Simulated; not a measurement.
TaSe3: response to strain

Consider TaSe3 (space group P2_1/m, No. 11; a cell from a computed database, its experimental status unchecked; layered, with chains along the Cartesian y axis; the layers lie parallel to the b and a + c vectors, so z is not their normal).

```yaml
crystal:
  lattice:
    - [9.93241, 0.00000, 0.00000]
    - [0.00000, 3.45713, 0.00000]
    - [-3.14573, 0.00000, 10.02740]
  atoms:
    - { symbol: Ta, position: [0.04725, 0.75000, 0.32978] }
    - { symbol: Ta, position: [0.95275, 0.25000, 0.67022] }
    - { symbol: Ta, position: [0.37329, 0.75000, 0.80753] }
    - { symbol: Ta, position: [0.62671, 0.25000, 0.19247] }
    - { symbol: Se, position: [0.12015, 0.75000, 0.60145] }
    - { symbol: Se, position: [0.87985, 0.25000, 0.39855] }
    - { symbol: Se, position: [0.74282, 0.75000, 0.61162] }
    - { symbol: Se, position: [0.25718, 0.25000, 0.38838] }
    - { symbol: Se, position: [0.57508, 0.25000, 0.91760] }
    - { symbol: Se, position: [0.42492, 0.75000, 0.08240] }
    - { symbol: Se, position: [0.20097, 0.25000, 0.86905] }
    - { symbol: Se, position: [0.79903, 0.75000, 0.13095] }
    - { symbol: Se, position: [0.07517, 0.25000, 0.15439] }
    - { symbol: Se, position: [0.92483, 0.75000, 0.84561] }
    - { symbol: Se, position: [0.42025, 0.25000, 0.63846] }
    - { symbol: Se, position: [0.57975, 0.75000, 0.36154] }
```

Cartesian axes are those of the cell as printed.

Strains are applied to the cell and any free atomic positions relax; under biaxial strain the out-of-plane vector relaxes too; under stress the whole cell relaxes.

The values are results of DFT with PBEsol, PAW potentials and a 420 eV plane-wave cutoff, no SOC, not measurements.

| change | volume per atom | space group |
|---|---|---|
| base | 21.52 Å³ | P2_1/m (No. 11) |
| biaxial strain +3.64 %, plane normal [001], relaxed out of plane | 22.73 Å³ | P2_1/m (No. 11) |
| uniaxial stress, 0.5 GPa tension along z | 24.16 Å³ | P2_1/m (No. 11) |
| tensor shear ε_xy = +1.81 % | 21.51 Å³ | P-1 (No. 2) |

Without a gap, meshes like the base's 4×11×4 leave anisotropic stresses uncertain by several tenths of a GPa, and small strain energies with them. Stability under load was not tested beyond the relaxation. All final runs are without spin polarisation. Under uniaxial stress, 0.5 GPa tension along z atoms moved by over 0.3 Å (layers or molecules slid or turned), so the response is not a plain elastic one. No dispersion term is included in the PBEsol runs. Under uniaxial stress, 0.5 GPa tension along z the cell changed shape so far that it is another structure.
